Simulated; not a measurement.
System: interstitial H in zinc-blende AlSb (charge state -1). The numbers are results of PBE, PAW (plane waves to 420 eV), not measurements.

Settings: 64 host sites, the relaxed PBE lattice, one k-point at (0.250, 0.250, 0.250), smearing 0.01 eV, spin-restricted, no image-charge correction. Static, classical nuclei. Spin-orbit coupling is left out. The charge state is imposed; whether it is stable for some Fermi level was not computed. Sites that were not tried may lie lower. The start lies 1.13 eV above the lowest site run (PBE).

Barriers: single points on a 2×2×2 k-point mesh shifted by half a step at the bands' geometries (they differ from the bands' own by up to 0.13 eV, and are uncertain by about as much).

Relaxed starting cell (atoms counted from 1):

```yaml
crystal:
  lattice:
    - [12.44979, 0.00000, 0.00000]
    - [0.00000, 12.44979, 0.00000]
    - [0.00000, 0.00000, 12.44979]
  atoms:
    - { symbol: Al, position: [0.99816, 0.99814, 0.01395] }
    - { symbol: Al, position: [0.99855, 0.99853, 0.50009] }
    - { symbol: Al, position: [0.99766, 0.49721, 0.99965] }
    - { symbol: Al, position: [0.00055, 0.50447, 0.49802] }
    - { symbol: Al, position: [0.49722, 0.99765, 0.99962] }
    - { symbol: Al, position: [0.50451, 0.00048, 0.49805] }
    - { symbol: Al, position: [0.50476, 0.50470, 0.99982] }
    - { symbol: Al, position: [0.49787, 0.49781, 0.49943] }
    - { symbol: Sb, position: [0.12399, 0.12394, 0.37611] }
    - { symbol: Sb, position: [0.17600, 0.17606, 0.81633] }
    - { symbol: Sb, position: [0.12575, 0.62429, 0.37241] }
    - { symbol: Sb, position: [0.12318, 0.62216, 0.87475] }
    - { symbol: Sb, position: [0.62430, 0.12565, 0.37244] }
    - { symbol: Sb, position: [0.62224, 0.12314, 0.87476] }
    - { symbol: Sb, position: [0.62351, 0.62348, 0.37533] }
    - { symbol: Sb, position: [0.62835, 0.62830, 0.87410] }
    - { symbol: Al, position: [0.99702, 0.24806, 0.25166] }
    - { symbol: Al, position: [0.99402, 0.25294, 0.74594] }
    - { symbol: Al, position: [0.99783, 0.74650, 0.25194] }
    - { symbol: Al, position: [0.99867, 0.74946, 0.75130] }
    - { symbol: Al, position: [0.49594, 0.24840, 0.24876] }
    - { symbol: Al, position: [0.49665, 0.24940, 0.75023] }
    - { symbol: Al, position: [0.49823, 0.74849, 0.25038] }
    - { symbol: Al, position: [0.49882, 0.74848, 0.75002] }
    - { symbol: Sb, position: [0.12197, 0.37085, 0.12432] }
    - { symbol: Sb, position: [0.12064, 0.37822, 0.62225] }
    - { symbol: Sb, position: [0.12335, 0.86861, 0.13013] }
    - { symbol: Sb, position: [0.12359, 0.87168, 0.62345] }
    - { symbol: Sb, position: [0.62253, 0.37419, 0.12593] }
    - { symbol: Sb, position: [0.62333, 0.37346, 0.62499] }
    - { symbol: Sb, position: [0.62322, 0.87321, 0.12480] }
    - { symbol: Sb, position: [0.62456, 0.87382, 0.62569] }
    - { symbol: Al, position: [0.24816, 0.99705, 0.25164] }
    - { symbol: Al, position: [0.25282, 0.99399, 0.74604] }
    - { symbol: Al, position: [0.24843, 0.49583, 0.24875] }
    - { symbol: Al, position: [0.24948, 0.49662, 0.75022] }
    - { symbol: Al, position: [0.74646, 0.99771, 0.25201] }
    - { symbol: Al, position: [0.74952, 0.99863, 0.75130] }
    - { symbol: Al, position: [0.74856, 0.49823, 0.25041] }
    - { symbol: Al, position: [0.74852, 0.49870, 0.75006] }
    - { symbol: Sb, position: [0.37096, 0.12200, 0.12432] }
    - { symbol: Sb, position: [0.37820, 0.12052, 0.62229] }
    - { symbol: Sb, position: [0.37419, 0.62244, 0.12590] }
    - { symbol: Sb, position: [0.37354, 0.62328, 0.62500] }
    - { symbol: Sb, position: [0.86857, 0.12319, 0.13023] }
    - { symbol: Sb, position: [0.87171, 0.12356, 0.62346] }
    - { symbol: Sb, position: [0.87326, 0.62326, 0.12481] }
    - { symbol: Sb, position: [0.87388, 0.62444, 0.62572] }
    - { symbol: Al, position: [0.25285, 0.25284, 0.99827] }
    - { symbol: Al, position: [0.24764, 0.24758, 0.50555] }
    - { symbol: Al, position: [0.24694, 0.74576, 0.00237] }
    - { symbol: Al, position: [0.25010, 0.74843, 0.49869] }
    - { symbol: Al, position: [0.74581, 0.24685, 0.00245] }
    - { symbol: Al, position: [0.74847, 0.25002, 0.49868] }
    - { symbol: Al, position: [0.75252, 0.75250, 0.99939] }
    - { symbol: Al, position: [0.74810, 0.74800, 0.50184] }
    - { symbol: Sb, position: [0.37151, 0.37144, 0.37628] }
    - { symbol: Sb, position: [0.38057, 0.38053, 0.87807] }
    - { symbol: Sb, position: [0.37608, 0.87460, 0.37611] }
    - { symbol: Sb, position: [0.37214, 0.86987, 0.87677] }
    - { symbol: Sb, position: [0.87462, 0.37603, 0.37613] }
    - { symbol: Sb, position: [0.86993, 0.37206, 0.87684] }
    - { symbol: Sb, position: [0.87271, 0.87263, 0.37617] }
    - { symbol: Sb, position: [0.87842, 0.87837, 0.87719] }
    - { symbol: H, position: [0.08049, 0.08067, 0.96043] }
```
Cell charge -1.

End state 1 differs by these moves (Å; atoms that move under 0.08 Å are left out):

| atom | element | Δx | Δy | Δz |
|---|---|---|---|---|
| 1 | Al | 0.48 | 0.48 | 0.30 |
| 4 | Al | -0.04 | -0.06 | 0.04 |
| 6 | Al | -0.06 | -0.04 | 0.04 |
| 7 | Al | -0.06 | -0.06 | -0.01 |
| 10 | Sb | -0.61 | -0.61 | 0.61 |
| 20 | Al | -0.07 | 0.08 | 0.07 |
| 38 | Al | 0.08 | -0.06 | 0.07 |
| 49 | Al | -0.09 | -0.08 | 0.01 |
| 50 | Al | 0.00 | 0.00 | -0.08 |
| 58 | Sb | -0.08 | -0.08 | -0.02 |
| 64 | Sb | 0.14 | 0.15 | 0.18 |
| 65 | H | 0.42 | 0.43 | 1.95 |

Task: What is the computed forward and backward barriers to end state 1 (PBE, PAW)?

Result: forward 0.12 eV, backward 1.25 eV; at the saddle point atom 65 has neighbours Al at 1.60 Å. The saddle point's order was not checked, and it lies on a symmetry element of the cell, where a band can be held.
